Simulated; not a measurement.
```
Ca3SnO
1.0
    4.77443     0.00000     0.00000
    0.00000     4.77443     0.00000
    0.00000     0.00000     4.77443
Ca Sn O
3 1 1
Direct
  0.50000   0.00000   0.50000
  0.00000   0.50000   0.50000
  0.50000   0.50000   0.00000
  0.00000   0.00000   0.00000
  0.50000   0.50000   0.50000
```

Task: The LDA or GGA of the relaxation leaves this crystal with little or no gap. Does r2SCAN open one on the same cell?

Result: Yes, about 0.10 eV on the k mesh, so it isn't safe to treat it as a metal.

Spin-orbit coupling is left out.

Formula and space group known from diffraction (Crystallography Open Database), not checked to be the room-temperature form: Ca3SnO (Pm-3m).
